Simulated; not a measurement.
Base system: KBr in the rock salt structure (space group Fm-3m, No. 225; a = 6.705 Å). Axes: x, y, z lie along the cube axes.

Method: PBE (PAW; 420 eV plane waves; no SOC).

Base values:

Valence-band top at Γ: 0.00, 0.00, 0.00 eV

It is then changed as follows: tensor shear ε_xy = +0.86 % (engineering shear γ = 0.0172); the atoms relax in the strained cell.

Q: How does this affect the stress and valence-band top at Γ?

A: The stress (xx, yy, zz, yz, xz, xy; compression positive) is (0.00, 0.00, 0.00, 0.00, 0.00, -0.09) GPa; the valence-band top at Γ (three highest levels, from the VBM) goes from 0.00, 0.00, 0.00 eV to 0.00, -0.02, -0.04 eV.

The levels and masses belong to the bands next to the band gap. No phonon test of stability was made.
